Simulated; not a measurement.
Worked example: self-consistent single point of Hg (Imma, 2 atoms in the cell) in the unnamed code.

Method: LDA (PW92), default PAW files made with PBE (plane waves; the unnamed code).

```
Hg
1.0
   -2.91511     2.91511     1.56469
    2.91511    -2.91511     1.56469
    2.91511     2.91511    -1.56469
Hg
2
Direct
  0.76598   0.26598   0.50000
  0.00000   0.00000   0.00000
```

Reference input (self-consistent single point, DFT, LDA (PW92), plane waves, default PAW files made with PBE): basis.ecutwfc = 30.9 Ry; kpoints.mp_grid.grid = 12 12 12; hamiltonian.xc = lda; hamiltonian.pseudopotentials = {kind: paw} (the program's default PAW files); scf.occupations.method = gaussian; scf.occupations.width = 0.0073 Ry. This run's input differs from it in these lines:

Unnamed-code input:
```diff
@@ -11,3 +11,3 @@
 kpoints:
-  mp_grid: { grid: [12, 12, 12] }
+  mp_grid: { grid: [22, 22, 22] }
 hamiltonian:
@@ -16,3 +16,3 @@
 scf:
-  occupations: { method: gaussian, width: 0.0073 Ry }
+  occupations: { method: tetrahedron }
 output:
```

Log, with long lists cut:

```
SCF iter   1: F=—  HF=-27044.755841 eV  |F-HF|=—  |Δ(HF+E_count)|=         —  Δρ=4.89e-3  dr2=9.82e-3  ethr=1.77e-3  ⟨swp⟩=5.7  Hψ=145742  notcnv=0
all-band conjugate gradients solve this SCF's bands
preconditioner: auto → Kerker (q_TF=auto, 2.602 Å⁻¹)
SCF iter   2: F=—  HF=-27044.754110 eV  |F-HF|=—  |Δ(HF+E_count)|=   1.73e-3  Δρ=2.32e-3  dr2=1.79e-3  ethr=2.45e-5  ⟨swp⟩=2.2  Hψ=67997  notcnv=0  defer=76
SCF iter   3: F=—  HF=-27044.753467 eV  |F-HF|=—  |Δ(HF+E_count)|=   6.43e-4  Δρ=5.07e-4  dr2=4.84e-5  ethr=4.47e-6  ⟨swp⟩=2.0  Hψ=61065  notcnv=0  defer=76
   [... lines left out ...]
SCF iter   5: F=—  HF=-27044.753463 eV  |F-HF|=—  |Δ(HF+E_count)|=   1.36e-6  Δρ=1.75e-5  dr2=1.54e-7  ethr=2.50e-10  ⟨swp⟩=4.5  Hψ=136435  notcnv=0
SCF iter   6: F=-27044.753464 eV  HF=-27044.753464 eV  |F-HF|=3.49e-9  |Δ(HF+E_count)|=   2.04e-7  Δρ=3.50e-6  dr2=1.03e-8  ethr=2.50e-10  ⟨swp⟩=4.0  Hψ=115085  notcnv=0
the band table was not solved further: it holds the bands as the self-consistency loop left them (on a frozen-density pass, as that pass's own solve left …
SCF 1 converged in 6 iterations: F = -27044.753464 eV  dr2 = 1.03e-8
Stability not checked (fill_not_monotonic)
Free energy (F): -27044.753464 eV
Internal energy: -27044.753464 eV  (E = F + TS)
E sigma→0 (E₀):  -27044.753464 eV
Fermi energy:    12.301456 eV
--- Forces (eV/Å), atoms counted from 1 ---
  atom   1  Hg     0.00000000     0.00000000     0.00045492
  atom   2  Hg     0.00000000     0.00000000    -0.00045492
--- Stress (GPa, compression-positive) ---
       -3.898688       0.000000       0.000000
        0.000000      -4.005380       0.000000
        0.000000       0.000000      -4.488101
  P = ⅓ Tr σ = -4.1307 GPa (-41.307 kbar)
  The stress holds the Pulay correction. Without it, at fixed plane waves, as pw.x and ABINIT print it: P = -4.1620 GPa
```

The run converged in 6 iterations. Against the reference run the free energy stays essentially unchanged (within 1 meV/atom), the pressure goes from -4.38 to -4.13 GPa and the largest force goes from 0.005 to 0.000 eV/Å. Mesh and occupations changed together, and in a metal the forces and stress under tetrahedron occupations need not agree with the energy, so these two changes do not show mesh convergence alone. A smearing scheme is the safer choice for forces and stress.

The starting cell comes from a database of computed structures (which also holds hypothetical and non-ambient phases and stackings), without a prior relaxation at this level. Its lattice was rescaled by up to half a per cent. One atom was moved a little off its site on purpose. With a pressure of about -4 GPa the cell is away from its equilibrium volume at this level. The unnamed code's pressure includes its estimate of the finite-basis (Pulay) stress.

Cost on one core of a shared machine: roughly 70 s.
